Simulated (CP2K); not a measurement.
**A short convergence ladder for CsCl (Pm-3m, 2 atoms in the cell)**

```yaml
crystal:
  lattice:
    - [4.14060, 0.00000, 0.00000]
    - [0.00000, 4.14060, 0.00000]
    - [0.00000, 0.00000, 4.14060]
  atoms:
    - { symbol: Cs, position: [0.00000, 0.00000, 0.00000] }
    - { symbol: Cl, position: [0.50000, 0.50000, 0.50000] }
```

Base method: PBE, GPW, DZVP-MOLOPT-SR-GTH basis, GTH-PBE potentials (GTH_POTENTIALS) (CP2K).

Base settings: CUTOFF = 500 Ry; REL_CUTOFF = 60 Ry; SMEAR/METHOD = FERMI_DIRAC; ELECTRONIC_TEMPERATURE = 232.09 K; KPOINTS/SCHEME = MONKHORST-PACK 4 4 4; GAMMA_CENTERED = T; XC_FUNCTIONAL = PBE; Cs/BASIS_SET = DZVP-MOLOPT-SR-GTH; Cs/POTENTIAL = GTH-PBE-q9; Cl/BASIS_SET = DZVP-MOLOPT-SR-GTH.

**The size of the supercell around a displaced atom**

On CsCl (Pm-3m, 4 atoms in the cell), and larger cells.

Steps: 2 x 1 x 1 supercell, one Cs atom moved by 0.02 angstrom along z; 2 x 2 x 1 supercell, one Cs atom moved by 0.02 angstrom along z; then the same in 2 x 2 x 2 and 3 x 2 x 2 supercells. The k-meshes are 2 x 4 x 4, 2 x 2 x 4, 2 x 2 x 2 and 2 x 2 x 2. The first two cells are one cell thick along z, so there the moved atom shifts together with its images along z. The last step lengthens the cell only along x, so it doesn't test the size along y and z.

Only quantities that move along the ladder and can be compared are tabulated.

```tsv
atoms	largest change of a force by the displacement (eV/Å)
4	0.0125
8	0.0069
16	0.0268
24	0.0288
```

Smallest size that holds the largest change of a force by the displacement within 0.005 eV/Å of the last step, with all finer ones: 16; the step before is off by 0.022 eV/Å.

On the base run: the starting cell has typed, rounded lattice constants, without a prior relaxation at this level. Its lattice was rescaled by up to half a per cent. Values carry the incompleteness of an atom-centred basis.

Left out of this page: 1 run of the series stopped by limits of time or memory.
